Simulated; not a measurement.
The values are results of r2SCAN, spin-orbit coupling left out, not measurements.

One of the cells below gave these results:

The band gap is 0.76 eV and the gap character is direct at Γ. The electron mass (principal values) is 0.078, 0.095, 0.095 mₑ and the hole mass (principal values) is 0.083, 0.77, 0.78 mₑ.

Cell A:

```xyz
2
Lattice="0.0000 0.0000 -4.1882 -2.2513 3.1838 -2.0941 2.2513 3.1838 -2.0941" Properties=species:S:1:pos:R:3 pbc="T T T"
Cd     0.0000     0.0414    -4.1882
Se     0.0000     4.7343    -6.2823
```

Cell B:

```xyz
2
Lattice="0.0000 3.0426 3.1251 3.0426 0.0000 3.1251 3.0426 3.0426 0.0000" Properties=species:S:1:pos:R:3 pbc="T T T"
Se     4.5638     4.5638     4.6876
Cd     0.0000     0.0000     0.0000
```

Cell C:

```xyz
2
Lattice="0.0000 3.2564 3.2564 2.6302 0.0000 3.2564 2.6302 3.2564 0.0000" Properties=species:S:1:pos:R:3 pbc="T T T"
Se     3.9453     4.8846     4.8846
Cd     0.0000     0.0000     0.0000
```

Question: Which cell is it?

Answer: Cell C, zinc-blende CdSe under 2 GPa of uniaxial compression, which lowers its symmetry to space group I-4m2 (No. 119). The others are the same crystal under other loads: cell A, stretched biaxially by 3.8%, has band gap 0.71 eV and gap character direct at Γ; cell B, under 0.5 GPa of uniaxial tension, has band gap 1.00 eV and gap character direct at Γ.

A biaxial case was relaxed in a doubled cell and then solved in the primitive one. Effective masses come from finite differences of ±0.01 Å⁻¹. Relaxations keep the symmetry that start and load share; stability was not tested. k-point labels follow each cell's own Brillouin zone.
